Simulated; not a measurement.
A structure of SnS2 on ZrSe2 (ZrSe2 octahedral (1T); SnS2 octahedral (1T); the planes next to the gap being Se below and S above; layers strained to one cell) off equilibrium:

```yaml
crystal:
  lattice:
    - [3.75505, 0.00000, 0.00000]
    - [-1.87752, 3.25197, 0.00000]
    - [0.00000, 0.00000, 27.22000]
  atoms:
    - { symbol: Se, position: [0.66667, 0.33333, 0.33064] }
    - { symbol: Zr, position: [0.00000, 0.00000, 0.38868] }
    - { symbol: Se, position: [0.33333, 0.66667, 0.44673] }
    - { symbol: S, position: [0.66667, 0.33333, 0.56062] }
    - { symbol: Sn, position: [0.33333, 0.66667, 0.61499] }
    - { symbol: S, position: [0.00000, 0.00000, 0.66936] }
```

Level of theory: PBE (plane waves to 420 eV, PAW). Scalar-relativistic, without spin–orbit coupling. Its k-point mesh 9×9×1, Fermi–Dirac width 0.01 eV. A dipole correction is on.

Problem. What forces act on the atoms (eV/Å, in the order given)?

Solution. 
| atom | Fx | Fy | Fz |
|---|---|---|---|
| Se1 | 0.000 | 0.000 | -0.232 |
| Zr2 | 0.000 | 0.000 | -0.007 |
| Se3 | 0.000 | 0.000 | 0.151 |
| S4 | 0.000 | 0.000 | 0.242 |
| Sn5 | 0.000 | 0.000 | 0.045 |
| S6 | 0.000 | 0.000 | -0.200 |
